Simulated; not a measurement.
An input (PBEsol/PAW, spin-orbit coupling left out):

Input:
```yaml
crystal:
  lattice:
    - [0, 0, -4.007957849]
    - [-2.0640148488, 2.9189577921, -2.0039789245]
    - [2.0640148488, 2.9189577921, -2.0039789245]
  atoms:
    - { symbol: S, position: [0, 1, 0] }
    - { symbol: Sn, position: [0.5, 0.5, 0.5] }
basis: { ecutwfc: 420, ecutrho_ratio: 4, xc_grid: 2, fft_grid_basis: typed }
kpoints: { mp_grid: { grid: [10, 10, 10] } }
hamiltonian:
  xc: pbesol
  dispersion: none
  pseudopotentials: { kind: paw }
scf: { occupations: { method: fermi_dirac, width: 0.05 }, convergence: { dr2_threshold: 0.0000000002 } }
output: { forces: true, stress: true }
checkpoint: { write: state.ck, write_every: 1000 }
```

Which symmetry and how many k-points will the program report, and about how many plane waves at Γ?

Space group Immm (ITA 71) with 8 operations, k-points 171 of 1000, and 933 plane waves at Γ.

And the final pressure?

-1.12 GPa (compression positive).

A biaxial case was relaxed in a doubled cell and then solved in the primitive one. The cells carry an imposed strain or load. Stability against distortions was not tested. The cell was made from SnS in the rock salt structure (space group Fm-3m, No. 225) by this change: biaxial strain +1.64 %, plane normal [110], relaxed out of plane.
